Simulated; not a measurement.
Levels about the gap of amorphous Al12N12Te36 (60 atoms in a cell of 1522 Å³, 5.55 g/cm³; zone centre alone, so wide bands show as single levels with stretches between that a denser mesh fills), at the geometry that PBE-D3(BJ) relaxed, where it gives 0.1 GPa on a denser mesh. The participation number counts the atoms over which a state spreads; weights are charges in smoothed Voronoi cells. The levels come from a single point, so bond lengths are those of that geometry. Method of the levels: PBE-D3(BJ), scalar-relativistic without spin-orbit coupling, PAW (unnamed code default set, large-core Te). Sampling: the zone centre alone; Fermi-Dirac width 0.05 eV; no spin polarisation. Al³⁺ and N³⁻ balance each other, which leaves Te near neutral, with Te-Te bonds. The level spacing at the Fermi energy may part defect or band states and needn't be the band gap. At PBE the highest filled level spreads over about 12 of the 60 atoms, so it is only partly localised. So small a spacing is near the smearing width and the bands' dispersion over the mesh, so it is a value of this cell and mesh.

It comes from a melt-quench run on a machine-learned potential (CHGNet), relaxed afterwards by DFT. N atoms were pushed apart under 1.9 Å during the dynamics, to hinder bonds among them. The hot cell started wider than the set density and was brought back towards it in steps. It is the lowest in DFT energy of 3 quenches. It is a model cell: composition and starting density were chosen by hand, and all elements were melted together. The geometry includes D3(BJ) dispersion. Its density started from a set value of 5.19 and ended at 5.55 g/cm³. The quench (nominally 120 K/ps over its main leg) was far faster than any real one, so the model tends to hold more defects than a real film. One small periodic cell is one sample of the glass; other quenches scatter about these values. Volume and shape were free in the relaxation. On a 2×2×2 Γ-centred mesh force components of up to 0.24 eV/Å stay, since the relaxation ran on one k-point at (1/4, 1/4, 1/4).

```csv
"E - E(highest filled), eV",filling,participation number,largest on,weight Te,weight N,weight Al
-0.60,filled,25.1,"Te, 2 neighbours",0.87,0.08,0.05
-0.51,filled,20.4,"Te, 2 neighbours",0.85,0.10,0.05
-0.45,filled,16.9,"Te, 2 neighbours",0.89,0.07,0.04
-0.39,filled,28.8,"Te, 3 neighbours",0.86,0.09,0.04
-0.16,filled,14.4,"Te, 3 neighbours",0.92,0.04,0.04
-0.12,filled,19.7,"Te, 2 neighbours",0.90,0.06,0.04
0.00,filled,11.8,"Te, 2 neighbours",0.93,0.03,0.04
0.15,empty,19.8,"Te, 2 neighbours",0.92,0.04,0.05
0.40,empty,17.2,"Te, 3 neighbours",0.87,0.09,0.04
0.49,empty,23.3,"Te, 2 neighbours",0.89,0.06,0.04
0.53,empty,32.4,"Te, 2 neighbours",0.89,0.06,0.06
0.66,empty,16.1,"Te, 2 neighbours",0.90,0.05,0.04
0.70,empty,24.6,"Te, 4 neighbours",0.91,0.04,0.05
0.77,empty,21.0,"Te, 4 neighbours",0.87,0.06,0.07
```

Least spread among these is the filled level at 0.00 eV. Its largest weight is on a Te atom, which has 2 neighbours (Te 2.84 Å, Te 2.91 Å).
